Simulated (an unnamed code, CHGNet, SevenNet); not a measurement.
CdSiAs₂ (I-42d, No. 122, 8 atoms in the primitive cell, a and c of the conventional cell; start mp-3078): properties by level of theory

```
level (code)     lattice constant a (Å)  lattice parameter c (Å)
---------------  ----------------------  -----------------------
CHGNet 0.3.0                      5.999                   11.014
CHGNet-r²SCAN                     5.931                   10.849
SevenNet-0                            ?                   11.086
SevenNet-l3i5                         ?                   11.088
PBEsol (unnamed code)                   5.876                   10.960
r²SCAN (unnamed code)                   5.915                        ?
```

Question: Complete the blanks.

Answer: 
- SevenNet-0, lattice constant a (Å): 6.010
- SevenNet-l3i5, lattice constant a (Å): 5.988
- r²SCAN (unnamed code), lattice parameter c (Å): 10.943

Caveats: the relaxation could not lower the start's symmetry, so the cell can be a saddle point above a distorted one (CHGNet 0.3.0, CHGNet-r²SCAN, SevenNet-0, SevenNet-l3i5). The unnamed code's density-functional and Hartree–Fock values are scalar-relativistic unless marked +SOC, with PAW data made under PBE.

Static lattice: no zero-point or thermal effects.

A start named mp-… is a Materials Project structure, which need not be a measured phase.
